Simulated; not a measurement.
A 32-atom cell of Pt on the Rh site in fcc Rh, charge 0, off equilibrium (a step of a relaxation). All values below come from PBE, PAW (plane waves to 420 eV). 6×6×6 shifted k-points, no spin polarisation. The relaxation began from host sites. No random moves were made, so the site's symmetry is held.

```
32
Lattice="7.660 0.000 0.000 0.000 7.660 0.000 0.000 0.000 7.660" Properties=species:S:1:pos:R:3 pbc="T T T"
Pt     0.000     0.000     0.000
Rh     0.000     1.915     1.915
Rh     1.915     0.000     1.915
Rh     1.915     1.915     0.000
Rh     0.000     0.000     3.830
Rh     0.000     1.915     5.745
Rh     1.915     0.000     5.745
Rh     1.915     1.915     3.830
Rh     0.000     3.830     0.000
Rh     0.000     5.745     1.915
Rh     1.915     3.830     1.915
Rh     1.915     5.745     0.000
Rh     0.000     3.830     3.830
Rh     0.000     5.745     5.745
Rh     1.915     3.830     5.745
Rh     1.915     5.745     3.830
Rh     3.830     0.000     0.000
Rh     3.830     1.915     1.915
Rh     5.745     0.000     1.915
Rh     5.745     1.915     0.000
Rh     3.830     0.000     3.830
Rh     3.830     1.915     5.745
Rh     5.745     0.000     5.745
Rh     5.745     1.915     3.830
Rh     3.830     3.830     0.000
Rh     3.830     5.745     1.915
Rh     5.745     3.830     1.915
Rh     5.745     5.745     0.000
Rh     3.830     3.830     3.830
Rh     3.830     5.745     5.745
Rh     5.745     3.830     5.745
Rh     5.745     5.745     3.830
```

**Question.** Which atoms (counted from 1) feel the largest forces, and how much energy is released by the end of this relaxation?

**Answer.** 
```
atom     Fx     Fy     Fz  size (eV/Å)
----  -----  -----  -----  -----------
Rh2    0.00   0.20   0.20         0.28
Rh3    0.20   0.00   0.20         0.28
Rh4    0.20   0.20   0.00         0.28
Rh6    0.00   0.20  -0.20         0.28
Rh7    0.20   0.00  -0.20         0.28
Rh14   0.00  -0.20  -0.20         0.28
Rh12   0.20  -0.20   0.00         0.28
Rh10   0.00  -0.20   0.20         0.28
Rh28  -0.20  -0.20   0.00         0.28
Rh23  -0.20   0.00  -0.20         0.28
Rh19  -0.20   0.00   0.20         0.28
Rh20  -0.20   0.20   0.00         0.28
```
Relaxation lowers the energy by 0.028 eV.
